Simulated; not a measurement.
**KBr, response to strain**

Take KBr in the rock salt structure (space group Fm-3m, No. 225; a = 6.705 Å) as the base. Axes: x, y, z lie along the cube axes.

Strains are applied to the cell and any free atomic positions relax.

Level of theory: PBE (PAW, no spin-orbit coupling).

Candidates:
(a) uniaxial strain ε_zz = +0.50 %
(b) uniaxial strain ε_zz = −3.00 %
(c) uniaxial strain ε_zz = +2.50 %

For the base:

The band gap is 4.31 eV.

**Question.** Order them by band gap, lowest first.

**Answer.** (c) uniaxial strain ε_zz = +2.50 % (4.25 eV), (a) uniaxial strain ε_zz = +0.50 % (4.30 eV), (b) uniaxial strain ε_zz = −3.00 % (4.38 eV)

Whether these cells are dynamically stable was not tested.
